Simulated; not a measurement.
Response to strain in Sr

Start from Sr in the fcc (Cu type) structure (space group Fm-3m, No. 225; a = 5.923 Å). Axes: x, y, z lie along the cube axes.

Strains are applied to the cell and any free atomic positions relax.

Method: plane-wave PAW DFT at the PBEsol level (unnamed code 420 eV), no spin-orbit coupling.

Notes on the quantities. energy relative to the base: free energy F.

```
case                         energy relative to the base  volume per atom
---------------------------  ---------------------------  ---------------
base                                          0 meV/atom         51.93 Å³
tensor shear ε_xy = +1.14 %                +1.0 meV/atom         51.93 Å³
tensor shear ε_xy = +0.57 %                +0.3 meV/atom         51.93 Å³
tensor shear ε_xy = +1.43 %                +1.6 meV/atom         51.92 Å³
tensor shear ε_xy = +1.71 %                          ___         51.92 Å³
tensor shear ε_xy = +0.86 %                +0.6 meV/atom         51.93 Å³
tensor shear ε_xy = +0.29 %                +0.1 meV/atom         51.93 Å³
tensor shear ε_xy = +2.00 %                          ___         51.91 Å³
```

Question: What belongs in the blanks?

Answer: 
- tensor shear ε_xy = +1.71 %, energy relative to the base: +2.4 meV/atom
- tensor shear ε_xy = +2.00 %, energy relative to the base: +3.2 meV/atom

Stability against distortions other than this shear was not tested.
